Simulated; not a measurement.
**ZrN: response to strain**

Consider ZrN in the rock salt structure (space group Fm-3m, No. 225; a = 4.596 Å; relaxed with 0.1 eV smearing). Axes: x, y, z lie along the cube axes.

Strains are applied to the cell and any free atomic positions relax; under biaxial strain the out-of-plane vector relaxes too.

Levels (PAW, earlier PAW set): PBE (420 eV, scalar-relativistic without spin-orbit coupling); PBEsol (420 eV, scalar-relativistic without spin-orbit coupling).

The base cell above is that of PBE; each level relaxes its own structures.

Notes on the quantities. pressure: mean of the normal stresses, compression positive.

```json
[
 {"case": "biaxial strain +0.84 %, plane normal [001], relaxed out of plane", "pressure, PBE": "-3.1 GPa", "pressure, PBEsol": "-3.5 GPa"},
 {"case": "isotropic strain −4.79 %", "pressure, PBE": "50.2 GPa", "pressure, PBEsol": "54.1 GPa"},
 {"case": "isotropic strain +1.47 %", "pressure, PBE": "-9.9 GPa", "pressure, PBEsol": "-10.7 GPa"},
 {"case": "isotropic strain +2.01 %", "pressure, PBE": "-13.0 GPa", "pressure, PBEsol": "-14.1 GPa"},
 {"case": "uniaxial strain ε_xx = +0.51 %", "pressure, PBE": "-1.2 GPa", "pressure, PBEsol": "-1.3 GPa"},
 {"case": "uniaxial strain ε_yy = +2.16 %", "pressure, PBE": "-4.8 GPa", "pressure, PBEsol": "-5.2 GPa"},
 {"case": "uniaxial strain ε_zz = +4.32 %", "pressure, PBE": "-8.7 GPa", "pressure, PBEsol": "-9.4 GPa"},
 {"case": "strain tensor (xx, yy, zz, yz, xz, xy) = (+0.08, +1.04, −0.33, +1.07, +0.88, +0.17) %", "pressure, PBE": "-1.8 GPa", "pressure, PBEsol": "-1.9 GPa"},
 {"case": "tensor shear ε_xz = −0.67 %", "pressure, PBE": "0.0 GPa", "pressure, PBEsol": "0.0 GPa"},
 {"case": "strain tensor (xx, yy, zz, yz, xz, xy) = (−1.16, +0.10, −1.36, +0.56, +1.10, +1.49) %", "pressure, PBE": "6.6 GPa", "pressure, PBEsol": "7.1 GPa"},
 {"case": "strain tensor (xx, yy, zz, yz, xz, xy) = (−0.52, +0.13, +2.65, +0.27, +1.48, +0.25) %", "pressure, PBE": "-4.8 GPa", "pressure, PBEsol": "-5.2 GPa"},
 {"case": "strain tensor (xx, yy, zz, yz, xz, xy) = (−0.88, +1.76, −0.38, +0.76, +0.37, −1.01) %", "pressure, PBE": "-0.8 GPa", "pressure, PBEsol": "-0.9 GPa"}
]
```

The two levels differ by at most about 3.9 GPa. They put the cases in the same order.

No phonon test of stability was made. The final runs are not spin-polarised. An odd electron count without spin: ZrN.
